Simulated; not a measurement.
Start of a relaxation of TiS2 on TiS2 (TiS2 octahedral (1T); facing S atop S, which symmetry holds and which is mostly a maximum against sliding):

```
CELL_PARAMETERS angstrom
      3.37198     0.00000     0.00000
     -1.68599     2.92022     0.00000
      0.00000     0.00000    26.82000
ATOMIC_POSITIONS crystal
  S  0.66667 0.33333 0.33557
  Ti 0.00000 0.00000 0.38889
  S  0.33333 0.66667 0.44221
  S  0.33333 0.66667 0.55779
  Ti 0.66667 0.33333 0.61111
  S  0.00000 0.00000 0.66443
```

These are PBE (plane waves to 420 eV, PAW) values and carry that method's errors. Scalar-relativistic, without spin–orbit coupling; the runs are not spin-polarised. Its k-point mesh 15×15×1, Fermi–Dirac width 0.05 eV. A dipole correction is on.

Without a dispersion term the force test is met over a range of spacings. Held fixed: the whole cell; free forces relaxed under 0.012 eV/Å.

### Question
What does it relax into, and how much energy is released?

### Answer
The energy falls by 0.085 eV, and the end has space group P-3m1, which the start had and the run cannot lower; the largest move of an atom within the cell is 0.577 Å (S1).

```
CELL_PARAMETERS angstrom
      3.37198     0.00000     0.00000
     -1.68599     2.92022     0.00000
      0.00000     0.00000    26.82000
ATOMIC_POSITIONS crystal
  S  0.66667 0.33333 0.31406
  Ti 0.00000 0.00000 0.36765
  S  0.33333 0.66667 0.42122
  S  0.33333 0.66667 0.57878
  Ti 0.66667 0.33333 0.63235
  S  0.00000 0.00000 0.68594
```
